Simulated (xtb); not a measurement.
xtb 6.7.1, GFN2-xTB: Mg(NMe2)(nacnac)(dme) (CC1=CC(C)=[N](C)->[Mg]2([N](C)C)([N]1C)<-[O](C)CC[O]->2C), 48 atoms. The geometry is a generated start, not checked to be a minimum at this level.

| Item | Value |
|---|---|
| method | GFN2-xTB |
| --acc | 1 (default) |
| --etemp (K) | 300 (default) |
| detailed input (--input) | none: ANC optimiser, Lindh (1995) Hessian, microcycle=20, maxdispl=1.0, hlow=0.01 (default) |
| basis functions | 111 |
| valence electrons | 110 |

The structure is relaxed from this start with --opt LEVEL for the levels crude, sloppy, loose, lax, normal, tight, vtight, extreme, once each. Up to the end of the extreme run atoms move by at most 0.53 Å along an axis.

### Question
Which level is enough to come within 1 meV of the tightest end point?

### Answer
tight: 44 cycles against 76, ending 0.43 meV above.

```
level    cycles  energy above the extreme run (meV)  gradient norm (eV/Å)
-------  ------  ----------------------------------  --------------------
crude         1                                  14                  0.12
sloppy        1                                  14                  0.12
loose         1                                  14                  0.12
lax           1                                  14                  0.12
normal       22                                 1.6                 0.011
tight        44                                0.43                0.0036
vtight       71                          under 0.01                0.0031
extreme      76                                   —                0.0016
```
